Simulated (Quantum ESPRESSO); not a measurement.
Worked example: self-consistent single point of NbH (I4/mmm, 2 atoms in the cell) in Quantum ESPRESSO

Computed with LDA (PW92), PseudoDojo standard norm-conserving (LDA) pseudopotentials (plane waves; Quantum ESPRESSO).

Input as run:

```fortran
&control
 calculation = 'scf',
 prefix = 'run',
 outdir = './out',
 pseudo_dir = './',
 tprnfor = .true.,
 tstress = .true.,
/
&system
 ibrav = 0,
 nat = 2,
 ntyp = 2,
 ecutwfc = 85,
 occupations = 'smearing',
 smearing = 'fd',
 degauss = 0.0073499,
/
&electrons
 conv_thr = 1.0d-9,
 mixing_beta = 0.7,
/
ATOMIC_SPECIES
Nb    92.9064  Nb.upf
H      1.0080  H.upf
CELL_PARAMETERS angstrom
  -1.5989300000     1.5989300000     1.9743780000
   1.5989300000    -1.5989300000     1.9743780000
   1.5989300000     1.5989300000    -1.9743780000
ATOMIC_POSITIONS crystal
Nb    0.0000000000    0.0000000000    0.0000000000
H     0.5000000000    0.5000000000    0.0000000000
K_POINTS automatic
10 10 10  0 0 0
```

Output (repeated stretches shortened):

```
     Message from routine setup:
     using ibrav=0 with symmetry is DISCOURAGED, use correct ibrav instead
     G-vector sticks info
     --------------------
     sticks:   dense  smooth     PW     G-vecs:    dense   smooth      PW
     Sum         865     865    295                14437    14437    2989

     bravais-lattice index     =            0
     lattice parameter (alat)  =       5.6727  a.u.
     unit-cell volume          =     136.2529 (a.u.)^3
     number of atoms/cell      =            2
     number of atomic types    =            2
     number of electrons       =        14.00
     number of Kohn-Sham states=           11
     kinetic-energy cutoff     =      85.0000  Ry
     charge density cutoff     =     340.0000  Ry
     scf convergence threshold =      1.0E-09
     mixing beta               =       0.7000
     number of iterations used =            8  plain     mixing
     Exchange-correlation= SLA  PW   NOGX NOGC
                           (   1   4   0   0   0   0   0)

     crystal axes: (cart. coord. in units of alat)
               a(1) = (  -0.532642   0.532642   0.657712 )
               a(2) = (   0.532642  -0.532642   0.657712 )
               a(3) = (   0.532642   0.532642  -0.657712 )

     reciprocal axes: (cart. coord. in units 2 pi/alat)
               b(1) = (  0.000000  0.938717  0.760211 )
               b(2) = (  0.938717  0.000000  0.760211 )
               b(3) = (  0.938717  0.938717  0.000000 )

     ./Nb.upf
     Pseudo is Norm-conserving + core correction, Zval = 13.0
     Using radial grid of 1640 points,  6 beta functions with:

     ./H.upf
     Pseudo is Norm-conserving, Zval =  1.0
     Using radial grid of 1180 points,  3 beta functions with:

     atomic species   valence    mass     pseudopotential
     Nb               13.00    92.90640     Nb( 1.00)
     H                 1.00     1.00800     H ( 1.00)

     16 Sym. Ops., with inversion, found

   Cartesian axes

     site n.     atom                  positions (alat units)
         1        Nb     tau(   1) = (   0.0000000   0.0000000   0.0000000  )
         2        H      tau(   2) = (   0.0000000   0.0000000   0.6577124  )

     number of k points=   102  Fermi-Dirac smearing, width (Ry)=  0.0073

     Number of k-points >= 100: set verbosity='high' to print them.

     Dense  grid:    14437 G-vectors     FFT dimensions: (  36,  36,  36)

     Initial potential from superposition of free atoms

     starting charge      13.9982, renormalised to      14.0000

     Self-consistent Calculation

     iteration #  1     ecut=    85.00 Ry     beta= 0.70
     Davidson diagonalization with overlap
     ethr =  1.00E-02,  avg # of iterations =  3.0

     total energy              =    -125.82717615 Ry
     estimated scf accuracy    <       0.15613526 Ry

     iteration #  2     ecut=    85.00 Ry     beta= 0.70
     Davidson diagonalization with overlap
     ethr =  1.12E-03,  avg # of iterations =  2.0

     total energy              =    -125.86749168 Ry
     estimated scf accuracy    <       0.01624299 Ry

     iteration #  3     ecut=    85.00 Ry     beta= 0.70
     Davidson diagonalization with overlap
     ethr =  1.16E-04,  avg # of iterations =  2.1

     total energy              =    -125.87084148 Ry
     estimated scf accuracy    <       0.00016949 Ry

     iteration #  4     ecut=    85.00 Ry     beta= 0.70
     Davidson diagonalization with overlap
     ethr =  1.21E-06,  avg # of iterations =  3.4

     total energy              =    -125.87085996 Ry
     estimated scf accuracy    <       0.00000360 Ry

     iteration #  5     ecut=    85.00 Ry     beta= 0.70
     Davidson diagonalization with overlap
     ethr =  2.57E-08,  avg # of iterations =  2.0

     total energy              =    -125.87086124 Ry
     estimated scf accuracy    <       0.00000029 Ry

     iteration #  6     ecut=    85.00 Ry     beta= 0.70
     Davidson diagonalization with overlap
     ethr =  2.11E-09,  avg # of iterations =  2.1

     End of self-consistent calculation

     Number of k-points >= 100: set verbosity='high' to print the bands.

     the Fermi energy is    17.1287 ev

!    total energy              =    -125.87086130 Ry
     estimated scf accuracy    <          8.0E-10 Ry
     smearing contrib. (-TS)   =      -0.00234332 Ry
     internal energy E=F+TS    =    -125.86851798 Ry

     The total energy is F=E-TS. E is the sum of the following terms:
     one-electron contribution =     -15.72936356 Ry
     hartree contribution      =      15.40376348 Ry
     xc contribution           =     -26.77402936 Ry
     ewald contribution        =     -98.76888854 Ry

     convergence has been achieved in   6 iterations

     Forces acting on atoms (cartesian axes, Ry/au):

     atom    1 type  1   force =     0.00000000    0.00000000    0.00000000
     atom    2 type  2   force =     0.00000000    0.00000000    0.00000000

     Total force =     0.000000     Total SCF correction =     0.000000

          total   stress  (Ry/bohr**3)                   (kbar)     P=      -83.74
  -0.00056101  -0.00000000  -0.00000000          -82.53       -0.00       -0.00
  -0.00000000  -0.00056101  -0.00000000           -0.00      -82.53       -0.00
  -0.00000000  -0.00000000  -0.00058568           -0.00       -0.00      -86.16

   JOB DONE.
```

The run converged in 6 iterations.

The starting cell comes from a database of computed structures (which also holds hypothetical and non-ambient phases and stackings), without a prior relaxation at this level. Its lattice was rescaled by up to half a per cent. Spin polarisation is off. With a pressure of about -8 GPa the cell is away from its equilibrium volume at this level.
